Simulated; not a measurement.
Step 5 of the relaxation of Sc on the B site + N vacancy in zinc-blende BN, charge −1: positions (Å) and forces (eV/Å). All values below come from PBE, PAW (plane waves to 420 eV). 2×2×2 shifted k-points, no spin polarisation. The relaxation began from the geometry relaxed at the charge before, with small random moves.

```
63
Lattice="7.2497 0.0000 0.0000 0.0000 0.0000 -7.2497 0.0000 7.2497 0.0000" Properties=species:S:1:pos:R:3:forces:R:3 pbc="T T T"
Sc     0.2130    -0.3028    -0.3986   -0.9627   -0.1087   -0.6581
B     -0.0327     1.8540    -1.8225   -0.0633    0.0839   -0.0280
B      1.8374     1.8328     0.0335    0.0205   -0.0439   -0.0023
B      1.9416     0.0151    -1.7943    0.6527    0.0921    0.6964
N      0.9068     2.7278    -0.8997    0.0200    0.0056    0.0226
N      0.9137     0.9009    -2.6861   -0.1582   -0.2632    0.2076
N      2.7754     0.9511    -0.8939    0.1860    0.1453   -0.2159
N      2.7219     2.7266    -2.7153   -0.0258   -0.0439    0.0107
B     -0.0043     3.6250     0.0063   -0.0037    0.0747   -0.0737
B     -0.0119     5.3172    -1.8334    0.0961   -0.2149    0.4257
B      1.8788     5.4179    -0.0525    0.3972    0.1193   -0.5818
B      1.8122     3.6276    -1.8165   -0.0003    0.0163    0.0486
N      0.9148     4.5007    -2.7340   -0.0989    0.0569   -0.0555
N      2.7385     4.5272    -0.9195   -0.1637    0.0709    0.0905
N      2.7451     6.3424    -2.7162   -0.0748    0.0955    0.0246
B      0.0113    -0.0035    -3.6058   -0.0400   -0.0398   -0.0020
B      0.0276     1.8070    -5.4383    0.0629   -0.0354   -0.0085
B      1.8180     1.8155    -3.6110    0.1222    0.0338   -0.0278
B      1.8286     0.0276    -5.4220   -0.0585    0.1269   -0.0375
N      0.9112     2.7299    -4.5188   -0.0594   -0.0285   -0.0168
N      1.0124     0.9946    -6.2567    0.1717   -0.0722    0.0570
N      2.7359     0.9097    -4.5068   -0.0204    0.0041    0.0480
N      2.7361     2.7500    -6.3340   -0.0348    0.0362   -0.0068
B      0.0058     3.6219    -3.6291    0.0180    0.0004   -0.0056
B     -0.0272     5.4311    -5.4113   -0.0225   -0.0055    0.1172
B      1.8127     5.4453    -3.6068   -0.0654   -0.0887   -0.0149
B      1.8144     3.6404    -5.4313    0.1115   -0.0393    0.0680
N      0.9090     6.3489    -4.5151   -0.0009   -0.0058    0.0015
N      0.9058     4.5505    -6.3535   -0.1091    0.1840   -0.1749
N      2.7162     4.5423    -4.5211   -0.0040    0.0034   -0.0288
N      2.7340     6.3540    -6.3379   -0.0226   -0.0940   -0.0243
B      3.6421     0.0196     0.0172   -0.0837   -0.0253   -0.1095
B      3.6357     1.8376    -1.8054    0.0283    0.0214    0.0615
B      5.4227     1.8405    -0.0119   -0.0125    0.0216    0.1370
B      5.4019     0.0462    -1.8330   -0.0435    0.0089    0.0862
N      4.5092     2.7520    -0.9007   -0.0475    0.0133   -0.0310
N      4.5119     0.9177    -2.7416    0.0038    0.0100   -0.0360
N      6.2002     1.0634    -1.0226    0.0658   -0.0601   -0.0144
N      6.3426     2.7438    -2.7418    0.0180   -0.0267    0.0095
B      3.6215     3.6341     0.0048    0.0693   -0.0413   -0.0049
B      3.6315     5.4441    -1.8109    0.0998   -0.0131   -0.0263
B      5.4115     5.4147     0.0425   -0.0093   -0.0350   -0.0458
B      5.4211     3.6259    -1.8079    0.0373    0.0271    0.1099
N      4.5346     6.3533    -0.8950    0.0036    0.0452    0.0081
N      4.5311     4.5356    -2.7155   -0.0366    0.0293    0.0205
N      6.3092     4.4937    -0.8967   -0.1907   -0.1771   -0.1269
N      6.3429     6.3448    -2.7035    0.1030    0.0639    0.0351
B      3.6264     0.0042    -3.6217    0.0036   -0.0087   -0.0153
B      3.6304     1.8202    -5.4277    0.0304   -0.0074   -0.0188
B      5.4440     1.8170    -3.6324   -0.0114   -0.0085    0.0187
B      5.4377    -0.0187    -5.4181    0.0369    0.0758   -0.0077
N      4.5336     2.7236    -4.5264   -0.0199    0.0162    0.0036
N      4.5391     0.9154    -6.3297    0.0550    0.0169    0.0323
N      6.3575     0.9040    -4.5203   -0.0316   -0.0363   -0.0408
N      6.3504     2.7212    -6.3349   -0.0754   -0.0100    0.0098
B      3.6237     3.6329    -3.6198    0.0248    0.0005   -0.0206
B      3.6215     5.4450    -5.4243    0.0534   -0.0364    0.0697
B      5.4369     5.4397    -3.6102   -0.0101   -0.0289   -0.0037
B      5.4397     3.6237    -5.4277    0.0308   -0.0490   -0.0217
N      4.5185     6.3485    -4.5059   -0.0523   -0.0217    0.0169
N      4.5072     4.5158    -6.3306   -0.0217    0.0279   -0.0028
N      6.3473     4.5147    -4.5057   -0.0077    0.0482   -0.0125
N      6.2330     6.2354    -6.2183    0.1203    0.0936    0.0648
```

The cell's energy here lies 0.24 eV above the relaxed end, reached after 13 steps.
